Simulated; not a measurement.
**GaN under a change: N interstitial (started 1.87 Å from the nearest host atom)**

Base system: a 24-atom supercell of GaN in the wurtzite structure (space group P6_3mc, No. 186; a = 3.183 Å, c = 5.186 Å) at its relaxed geometry.

The change: one N atom is added in an open site, starting 1.87 Å from the nearest host atom, atoms relaxed at fixed cell.

Computed with PBEsol/PAW, no spin-orbit coupling, earlier PAW set. k-mesh 4×4×4 (Γ-centred); smearing 0.01 eV (Fermi–Dirac).

The pressure goes from zero to 6.2 GPa and the gap of the supercell shrinks by 1.68 eV to 0.20 eV. The total moment of the cell is 3.0 μB and the largest displacement of a host atom from its site in the perfect cell is 0.11 Å. Counting Ga neighbours only, the added atom ends with 6 Ga at 2.04–2.53 Å; host N atoms lie within the same range.

Cost of the whole job for the changed cell (relaxation, final SCF and bands): about 25 core-minutes (a rough figure).

Perfect GaN is non-magnetic: the moment comes with the added N atom, and is the one reached from the starting moments. The cell is small, so the values are those of an ordered compound at a high defect concentration; dilute-limit values will differ. The defect cell has no symmetry (P1) at the start or the end. Only this open site is shown, and it needn't be the most stable one: N interstitials in GaN prefer to share a N site as a split N–N pair. A gap here joins edges of opposite spin (a spin-flip gap). The defect cell is spin-polarised and ends with 3.0 μB.
